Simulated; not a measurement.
## What pressure 0.3 GPa does to CoBi3

Consider CoBi3 (space group Pnma, No. 62; a = 8.7335 Å, b = 4.0272 Å, c = 11.4666 Å; non-magnetic; a cell from a computed database, its experimental status unchecked; made of chains).

Now apply this change: a hydrostatic pressure of 0.3 GPa.

The values are results of DFT with PBEsol, PAW potentials and a 420 eV plane-wave cutoff, without spin-orbit coupling, not measurements. Γ-centred 5×9×4 mesh, Fermi–Dirac width 0.05 eV.

```yaml
volume_per_atom: 25.05 Å³ (base 25.21 Å³)
shortest_interatomic_distance: 2.607 Å (base 2.608 Å)
band_gap: zero (base zero)
```

Load acts through the strain it causes; cell and atoms are relaxed under it. No phonon test of stability was made. Starting moments died away, wholly or in part, for the base; another magnetic solution may exist. The final runs are not spin-polarised. No dispersion term is included in the PBEsol runs. CoBi3 has a high density of states at the Fermi level and may be magnetic at this level.
